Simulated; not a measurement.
A computed series for Hf: response to strain

Base system: Hf in the hcp (Mg type) structure (space group P6_3/mmc, No. 194; a = 3.1983 Å, c = 5.0488 Å; relaxed with 0.1 eV smearing). Axes: x lies along a and z along c of the hexagonal cell.

Strains are applied to the cell with all other cell strains held at zero (a stays fixed), and any free atomic positions relax.

Method: plane-wave PAW DFT at the r2SCAN level (unnamed code 500 eV), no spin-orbit coupling.

Candidates:
(a) uniaxial strain ε_zz = +1.50 %
(b) uniaxial strain ε_zz = +0.50 %
(c) uniaxial strain ε_zz = +1.00 %
(d) uniaxial strain ε_zz = +2.00 %

Notes on the quantities. energy relative to the base: free energy F.

**Question.** Roughly how far does each strain raise the energy relative to the base, in meV/atom? List them from lowest to highest.

**Answer.** (b) uniaxial strain ε_zz = +0.50 % (+0.4 meV/atom), (c) uniaxial strain ε_zz = +1.00 % (+1.4 meV/atom), (a) uniaxial strain ε_zz = +1.50 % (+3.1 meV/atom), (d) uniaxial strain ε_zz = +2.00 % (+5.5 meV/atom)

Whether these cells are dynamically stable was not tested. The final runs are not spin-polarised.
